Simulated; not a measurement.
Take PtS2 in the CdI2 type structure (space group P-3m1, No. 164; a = 3.5836 Å, c = 4.6568 Å; layered, stacked along the Cartesian z axis) as the base.

All numbers come from PBE-D3(BJ), PAW, 420 eV (scalar-relativistic without spin-orbit coupling).

Strains are applied to the cell and any free atomic positions relax.

One change was made to it. Results:

The energy increases by 4.2 meV/atom; the pressure (mean of the normal stresses, compression positive) goes from zero to 2.7 GPa; the largest internal atomic displacement amounts to 0.027 Å.

### Question
Which change produced these results?
A) isotropic strain −2.00 %
B) isotropic strain −1.00 %
C) isotropic strain −3.00 %
D) isotropic strain +0.50 %

### Answer
B, isotropic strain −1.00 %. For comparison, the energy relative to the base in the other runs: isotropic strain −3.00 % gives +41 meV/atom; isotropic strain −2.00 % gives +17 meV/atom; isotropic strain +0.50 % gives +1.0 meV/atom.

Whether these cells are dynamically stable was not tested. All final runs are without spin polarisation. Gaps under 0.05 eV, about the width of the smearing, are given as zero.
